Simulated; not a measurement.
**Ti, response to strain**

The reference is Ti in the hcp (Mg type) structure (space group P6_3/mmc, No. 194; a = 2.9398 Å, c = 4.6540 Å; relaxed with 0.1 eV smearing). Axes: x lies along a and z along c of the hexagonal cell.

Strains are applied to the cell and any free atomic positions relax; under biaxial strain the out-of-plane vector relaxes too; under stress the whole cell relaxes.

Calculations: PBE (PAW, no spin-orbit coupling).

Notes on the quantities. pressure: mean of the normal stresses, compression positive.

```tsv
case	pressure	shortest interatomic distance	space group
base	0.0 GPa	2.880 Å	P6_3/mmc (No. 194)
biaxial strain −2.47 %, plane normal [001]	3.4 GPa	2.867 Å	P6_3/mmc (No. 194)
biaxial strain −1.05 %, plane normal [001]	1.4 GPa	2.886 Å	P6_3/mmc (No. 194)
biaxial strain +4.03 %, plane normal [001]	-4.5 GPa	2.862 Å	P6_3/mmc (No. 194)
isotropic strain +0.76 %	-2.4 GPa	2.902 Å	P6_3/mmc (No. 194)
isotropic strain +0.77 %	-2.5 GPa	2.902 Å	P6_3/mmc (No. 194)
uniaxial strain ε_xx = +4.31 %	-4.3 GPa	2.890 Å	Cmcm (No. 63)
uniaxial strain ε_yy = −1.14 %	…	…	Cmcm (No. 63)
uniaxial strain ε_zz = −1.57 %	1.8 GPa	2.851 Å	P6_3/mmc (No. 194)
uniaxial stress, 2 GPa compression along x	–	2.862 Å	Cmcm (No. 63)
```

### Question
Complete the table.

### Answer

- uniaxial strain ε_yy = −1.14 %, pressure: 1.3 GPa
- uniaxial strain ε_yy = −1.14 %, shortest interatomic distance: 2.870 Å

Stability under load was not tested beyond the relaxation. All final runs are without spin polarisation.
